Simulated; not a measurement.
Step 7 of a relaxation of a melt-quenched model of amorphous Ga$_{24}$O$_{39}$Lu$_{2}$. It is a model cell: composition and starting density were chosen by hand, and all elements were melted together.

```
CELL_PARAMETERS angstrom
      9.21585    -0.13665    -0.04255
     -0.13665     9.39130    -0.11605
     -0.04255    -0.11605     9.43903
ATOMIC_POSITIONS crystal
  Ga 0.35284 0.33169 0.60986
  Ga 0.19203 0.95525 0.20210
  Ga 0.48290 0.43093 0.12456
  Ga 0.21471 0.52979 0.33083
  Ga 0.16523 0.29881 0.05484
  Ga 0.15618 0.63433 0.79610
  Ga 0.10242 0.81789 0.49774
  Ga 0.84879 0.57422 0.61496
  Ga 0.85379 0.70635 0.30883
  Ga 0.45389 0.73685 0.27341
  Ga 0.85211 0.04900 0.43665
  Ga 0.32046 0.02866 0.68738
  Ga 0.59210 0.07958 0.58835
  Ga 0.48386 0.68500 0.62480
  Ga 0.88801 0.39437 0.25988
  Ga 0.17527 0.17891 0.39831
  Ga 0.61597 0.17597 0.27035
  Ga 0.36951 0.82432 0.93995
  Ga 0.68408 0.68325 0.02495
  Ga 0.71099 0.86928 0.76694
  Ga 0.62128 0.40734 0.79438
  Ga 0.96858 0.80834 0.99626
  Ga 0.91198 0.49599 0.95098
  Ga 0.47339 0.15233 0.95166
  O  0.00605 0.16525 0.50712
  O  0.57758 0.21223 0.79349
  O  0.35264 0.68961 0.78019
  O  0.58518 0.82197 0.92686
  O  0.42335 0.16124 0.52968
  O  0.20702 0.97131 0.39899
  O  0.61296 0.10729 0.08330
  O  0.49979 0.91657 0.66395
  O  0.15489 0.77412 0.94238
  O  0.36417 0.31027 0.00963
  O  0.10240 0.47380 0.89833
  O  0.90283 0.85694 0.43297
  O  0.36248 0.86118 0.14663
  O  0.23947 0.37277 0.45144
  O  0.78179 0.03895 0.64498
  O  0.38966 0.69323 0.45237
  O  0.64547 0.03281 0.39642
  O  0.10269 0.68764 0.34377
  O  0.34107 0.01374 0.89221
  O  0.83858 0.52906 0.40650
  O  0.82705 0.36056 0.06699
  O  0.14344 0.92625 0.66734
  O  0.36007 0.56839 0.19213
  O  0.86716 0.95167 0.88254
  O  0.83549 0.19588 0.28339
  O  0.56356 0.35722 0.28173
  O  0.69263 0.70971 0.63438
  O  0.49086 0.47178 0.65709
  O  0.65077 0.72372 0.22321
  O  0.03825 0.65226 0.63424
  O  0.99466 0.94431 0.14600
  O  0.58868 0.50828 0.97236
  O  0.83867 0.67335 0.87941
  O  0.89482 0.65064 0.12150
  O  0.03553 0.19307 0.94242
  O  0.08629 0.40967 0.21034
  O  0.20997 0.15759 0.20164
  O  0.81348 0.42585 0.73946
  O  0.23182 0.21377 0.71538
  Lu 0.85533 0.11697 0.05789
  Lu 0.01252 0.10508 0.73389
```

All values below come from PBE, scalar-relativistic without spin-orbit coupling (plane waves to 420 eV, PAW). Sampling: the zone centre alone; Fermi-Dirac width 0.02 eV; no spin polarisation.

Question: What forces act on the atoms?

Answer: 
```
atom     Fx     Fy     Fz
----  -----  -----  -----
Ga1    0.01  -0.01  -0.04
Ga2    0.02  -0.13   0.01
Ga3   -0.08   0.02   0.05
Ga4   -0.11  -0.03  -0.17
Ga5   -0.06   0.10  -0.17
Ga6   -0.05  -0.02   0.09
Ga7   -0.01  -0.04  -0.10
Ga8   -0.01   0.23  -0.13
Ga9    0.29  -0.16  -0.09
Ga10   0.12  -0.01   0.13
Ga11   0.04  -0.11   0.00
Ga12   0.03   0.00  -0.07
Ga13   0.00  -0.05   0.03
Ga14  -0.08  -0.01  -0.05
Ga15  -0.09  -0.08  -0.07
Ga16   0.08   0.02  -0.01
Ga17   0.05  -0.01  -0.12
Ga18   0.08   0.02   0.12
Ga19   0.21  -0.03   0.15
Ga20   0.04  -0.06   0.11
Ga21  -0.26   0.03   0.14
Ga22  -0.03  -0.06  -0.18
Ga23   0.08  -0.39  -0.49
Ga24  -0.07  -0.06   0.05
O25    0.00   0.02   0.02
O26    0.03   0.06  -0.10
O27    0.00  -0.03  -0.07
O28   -0.02  -0.05   0.00
O29   -0.06  -0.08   0.06
O30   -0.02   0.06  -0.01
O31   -0.01   0.01  -0.01
O32    0.03   0.05  -0.02
O33   -0.01   0.01   0.01
O34    0.08   0.00  -0.02
O35   -0.06   0.00   0.14
O36   -0.05   0.04   0.02
O37   -0.10   0.06  -0.05
O38   -0.01   0.07   0.06
O39    0.07   0.09  -0.06
O40   -0.01   0.00  -0.01
O41   -0.03   0.04   0.05
O42    0.05   0.09   0.12
O43    0.00   0.01  -0.04
O44   -0.03  -0.05   0.09
O45    0.09   0.17   0.06
O46    0.05  -0.07   0.01
O47    0.00  -0.01   0.07
O48   -0.05   0.01   0.01
O49   -0.03  -0.01  -0.03
O50   -0.01   0.05   0.04
O51   -0.03  -0.06   0.01
O52    0.05  -0.04  -0.04
O53   -0.21   0.06   0.06
O54    0.06  -0.05  -0.04
O55   -0.02  -0.02  -0.05
O56    0.07  -0.04  -0.08
O57    0.21   0.10   0.00
O58   -0.27   0.28   0.33
O59   -0.06   0.02   0.29
O60    0.00   0.10   0.04
O61    0.00   0.00   0.07
O62    0.05  -0.11   0.15
O63   -0.04  -0.01   0.04
Lu64   0.14  -0.04  -0.04
Lu65  -0.06   0.10  -0.21
```
(forces in eV/Å)
